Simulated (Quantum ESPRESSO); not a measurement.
Quantum ESPRESSO run on HfBe₂ (P6/mmm, 3 atoms in the cell): self-consistent single point

Method: LDA (PZ), GBRV 1.5 ultrasoft (LDA) pseudopotentials (plane waves; Quantum ESPRESSO).

This input was run:

```fortran
&CONTROL
   calculation = 'scf'
   prefix = 'run'
   outdir = './work'
   pseudo_dir = './'
   tprnfor = .true.
   tstress = .true.
/
&SYSTEM
   ibrav = 4
   celldm(1) = 7.1422198732
   celldm(3) = 0.838724700777
   nat = 3
   ntyp = 2
   ecutwfc = 40
   ecutrho = 320
   occupations = 'smearing'
   smearing = 'gaussian'
   degauss = 0.0036749
/
&ELECTRONS
   conv_thr = 1.0d-9
/
ATOMIC_SPECIES
Hf   178.4900  hf_lda_v1.uspp.F.UPF
Be     9.0122  be_lda_v1.4.uspp.F.UPF
ATOMIC_POSITIONS {crystal}
Hf    0.0000000000    0.0000000000    0.0000000000
Be    0.3333333333    0.6666666667    0.5000000000
Be    0.6666666667    0.3333333333    0.5000000000
K_POINTS {automatic}
10 10 10  0 0 0
```

Log, with long lists cut:

```
     G-vector sticks info
     --------------------
     sticks:   dense  smooth     PW     G-vecs:    dense   smooth      PW
     Sum        1135     559    169                25625     8971    1585

     bravais-lattice index     =            4
     lattice parameter (alat)  =       7.1422  a.u.
     unit-cell volume          =     264.6365 (a.u.)^3
     number of atoms/cell      =            3
     number of atomic types    =            2
     number of electrons       =        20.00
     number of Kohn-Sham states=           14
     kinetic-energy cutoff     =      40.0000  Ry
     charge density cutoff     =     320.0000  Ry
     scf convergence threshold =      1.0E-09
     mixing beta               =       0.7000
     number of iterations used =            8  plain     mixing
     Exchange-correlation=  SLA  PZ   NOGX NOGC
                           (   1   1   0   0   0   0   0)

     crystal axes: (cart. coord. in units of alat)
               a(1) = (   1.000000   0.000000   0.000000 )
               a(2) = (  -0.500000   0.866025   0.000000 )
               a(3) = (   0.000000   0.000000   0.838725 )

     reciprocal axes: (cart. coord. in units 2 pi/alat)
               b(1) = (  1.000000  0.577350 -0.000000 )
               b(2) = (  0.000000  1.154701  0.000000 )
               b(3) = (  0.000000 -0.000000  1.192286 )

     ./hf_lda_v1.uspp.F.UPF
     Pseudo is Ultrasoft + core correction, Zval = 12.0
     Using radial grid of  921 points,  8 beta functions with:
     Q(r) pseudized with  6 coefficients,  rinner =    1.200   1.200   1.200
                                                       1.200   1.200   1.200
                                                       1.200

     ./be_lda_v1.4.uspp.F.UPF
     Pseudo is Ultrasoft, Zval =  4.0
     Using radial grid of  769 points,  6 beta functions with:
     Q(r) pseudized with 10 coefficients,  rinner =    1.000   1.000   1.000
                                                       1.000   1.000

     atomic species   valence    mass     pseudopotential
     Hf               12.00   178.49000     Hf( 1.00)
     Be                4.00     9.01220     Be( 1.00)

     24 Sym. Ops., with inversion, found

   Cartesian axes

     site n.     atom                  positions (alat units)
         1        Hf     tau(   1) = (   0.0000000   0.0000000   0.0000000  )
         2        Be     tau(   2) = (  -0.0000000   0.5773503   0.4193624  )
         3        Be     tau(   3) = (   0.5000000   0.2886751   0.4193624  )

     number of k points=    84  Gaussian smearing, width (Ry)=  0.0037
                       cart. coord. in units 2pi/alat
        k(    1) = (   0.0000000   0.0000000   0.0000000), wk =   0.0020000
        k(    2) = (   0.0000000   0.0000000   0.1192286), wk =   0.0040000
        k(    3) = (   0.0000000   0.0000000   0.2384573), wk =   0.0040000
   [... 81 lines left out ...]

     Dense  grid:    25625 G-vectors     FFT dimensions: (  45,  45,  36)

     Smooth grid:     8971 G-vectors     FFT dimensions: (  30,  30,  25)

     Initial potential from superposition of free atoms

     starting charge      17.9997, renormalised to      20.0000

     negative rho (up, down):  1.175E-01 0.000E+00

     Self-consistent Calculation

     iteration #  1     ecut=    40.00 Ry     beta= 0.70
     Davidson diagonalization with overlap
     ethr =  1.00E-02,  avg # of iterations =  2.0

     negative rho (up, down):  1.072E-01 0.000E+00

     total energy              =    -214.10207348 Ry
     estimated scf accuracy    <       1.69598793 Ry

     iteration #  2     ecut=    40.00 Ry     beta= 0.70
     Davidson diagonalization with overlap
     ethr =  8.48E-03,  avg # of iterations =  2.8

     negative rho (up, down):  1.095E-01 0.000E+00

     total energy              =    -214.47697886 Ry
     estimated scf accuracy    <       0.48765351 Ry

     iteration #  3     ecut=    40.00 Ry     beta= 0.70
     Davidson diagonalization with overlap
     ethr =  2.44E-03,  avg # of iterations =  2.1

     negative rho (up, down):  1.113E-01 0.000E+00

     total energy              =    -214.59280813 Ry
     estimated scf accuracy    <       0.01259780 Ry

   [... 3 blocks of this kind left out ...]

     iteration #  7     ecut=    40.00 Ry     beta= 0.70
     Davidson diagonalization with overlap
     ethr =  2.04E-08,  avg # of iterations =  2.1

     negative rho (up, down):  1.118E-01 0.000E+00

     total energy              =    -214.59550042 Ry
     estimated scf accuracy    <       0.00000006 Ry

     iteration #  8     ecut=    40.00 Ry     beta= 0.70
     Davidson diagonalization with overlap
     ethr =  2.90E-10,  avg # of iterations =  2.6

     negative rho (up, down):  1.118E-01 0.000E+00

     End of self-consistent calculation

          k = 0.0000 0.0000 0.0000 (  1135 PWs)   bands (ev):

   -86.1793 -86.1618 -50.6094 -19.2851 -19.2851 -19.0083   2.6080   9.5108
     9.5108  10.1207  14.3475  15.0670  16.2418  16.2423

          k = 0.0000 0.0000 0.1192 (  1134 PWs)   bands (ev):

   -86.1790 -86.1621 -50.6074 -19.2804 -19.2804 -19.0524   2.7840   9.6442
     9.6442  10.0756  13.9655  13.9655  14.1806  16.7184

   [... 82 blocks of this kind left out ...]

     the Fermi energy is    10.5350 ev

!    total energy              =    -214.59550045 Ry
     estimated scf accuracy    <          7.3E-10 Ry
     smearing contrib. (-TS)   =      -0.00017743 Ry
     internal energy E=F+TS    =    -214.59532301 Ry

     The total energy is F=E-TS. E is the sum of the following terms:
     one-electron contribution =     -52.16800882 Ry
     hartree contribution      =      23.66114836 Ry
     xc contribution           =     -84.90864189 Ry
     ewald contribution        =    -101.17982065 Ry

     convergence has been achieved in   8 iterations

     negative rho (up, down):  1.118E-01 0.000E+00

     Forces acting on atoms (cartesian axes, Ry/au):

     atom    1 type  1   force =     0.00000000    0.00000000    0.00000000
   [... zero for the other atoms too ...]

     Total force =     0.000000     Total SCF correction =     0.000000

     negative rho (up, down):  1.118E-01 0.000E+00
          total   stress  (Ry/bohr**3)                   (kbar)     P=      -64.10
  -0.00043309   0.00000000  -0.00000000          -63.71        0.00       -0.00
   0.00000000  -0.00043309   0.00000000            0.00      -63.71        0.00
  -0.00000000   0.00000000  -0.00044105           -0.00        0.00      -64.88

   JOB DONE.
```

The run converged in 8 iterations.

The starting cell comes from a database of computed structures (which also holds hypothetical and non-ambient phases and stackings), without a prior relaxation at this level. With a pressure of about -6 GPa the cell is away from its equilibrium volume at this level.
